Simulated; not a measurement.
## CaO under a change: biaxial strain +1.25 %, plane normal [111], relaxed out of plane

The parent structure is CaO in the rock salt structure (space group Fm-3m, No. 225; a = 4.831 Å). Axes: x, y, z lie along the cube axes.

The change: biaxial strain +1.25 %, plane normal [111], relaxed out of plane (Cartesian); in-plane vectors clamped, the third vector and the atoms free.

Method: PBE (plane waves to 420 eV, PAW, spin-orbit coupling left out). k-mesh 12×12×12 (Γ-centred); smearing 0.05 eV (Fermi–Dirac).

| quantity | base | changed | shift |
|---|---|---|---|
| volume per atom | 14.09 Å³ | 14.35 Å³ | +0.26 Å³ |
| space group | Fm-3m (No. 225) | R-3m (No. 166) | – |
| shortest interatomic distance | 2.415 Å | 2.430 Å | +0.015 Å |
| energy relative to the base (free energy F) | 0 meV/atom | +3.1 meV/atom | +3.1 meV/atom |
| pressure (mean of the normal stresses, compression positive) | 0.00 GPa | -1.85 GPa | -1.856 GPa |
| band gap | 3.66 eV | 3.62 eV | -0.04 eV |
| gap character | – | indirect, Γ → F | – |
| electron mass | 1.4 mₑ along k, 0.44 mₑ across (at X) | 1.4 mₑ along k, 0.45 mₑ across (at X) | – |
| hole mass | – | 0.49 mₑ out of plane, 1.4 mₑ in plane (at Γ) | – |
| valence-band top at Γ (three highest levels, from the VBM) | 0.00, 0.00, 0.00 eV | 0.00, -0.06, -0.06 eV | – |
| valley order (the lowest conduction-band minima on the path, energy above the VBM, named in the base's zone) | X along ⟨100⟩ 3.66 eV; Γ 4.61 eV | X along [001] 3.62 eV; Γ 4.42 eV | – |
| out-of-plane strain | – | -0.66 % | – |
| ratio −ε⊥/ε∥ | – | 0.53 | – |

Final structure (turned so that z lies along the plane normal):

```
CaO
1.0
    3.45859     0.00000     0.00000
    1.72929     2.99522     0.00000
    1.72929    -0.99841     2.77058
Ca O
1 1
Direct
  0.00000   0.00000   0.00000
  0.00000   0.50000   0.50000
```

Masses are band curvatures over ±0.01 Å⁻¹ around the edge. Along k means along the line from Γ to the band edge. No phonon test of stability was made. Labels are those of the standard path for the cell's own space group.

The program is an electronic-structure code.
